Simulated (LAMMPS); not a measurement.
System: SiO2 (quartz), 1080 atoms, at 1440 K and 2 GPa, heated as the crystal.

Level of theory: classical MD, pair style vashishta, file SiO.1994.vashishta (LAMMPS).

Starting crystal:

```
O2Si
1.0
    4.91600     0.00000     0.00000
    0.00000     8.51476     0.00000
    0.00000     0.00000     5.40500
Si O
6 12
Direct
  0.76515   0.23485   0.33333
  0.26515   0.26515   0.00000
  0.46970   0.00000   0.66667
  0.26515   0.73485   0.33333
  0.76515   0.76515   0.00000
  0.96970   0.50000   0.66667
  0.06015   0.20675   0.21423
  0.15980   0.42670   0.88090
  0.65980   0.07330   0.45243
  0.56015   0.29325   0.11910
  0.28005   0.13345   0.78577
  0.78005   0.36655   0.54757
  0.56015   0.70675   0.21423
  0.65980   0.92670   0.88090
  0.15980   0.57330   0.45243
  0.06015   0.79325   0.11910
  0.78005   0.63345   0.78577
  0.28005   0.86655   0.54757
```

### Question
Give the most common O-Si-O angle, the state found as this potential yields it.

### Answer
most common O-Si-O angle: in the 3° bin centred on 109.5° (mean of all 109°); state found: solid that keeps the quartz framework (every Si bonded to four O), with its atoms shifted on average by 0.17 Å (Si) and 0.40 Å (O) from their starting sites, as expected for the displacive change from α- to β-quartz; no diffusion seen in 30 ps.

Caution: short runs seldom show changes that must break bonds, such as those to another framework.
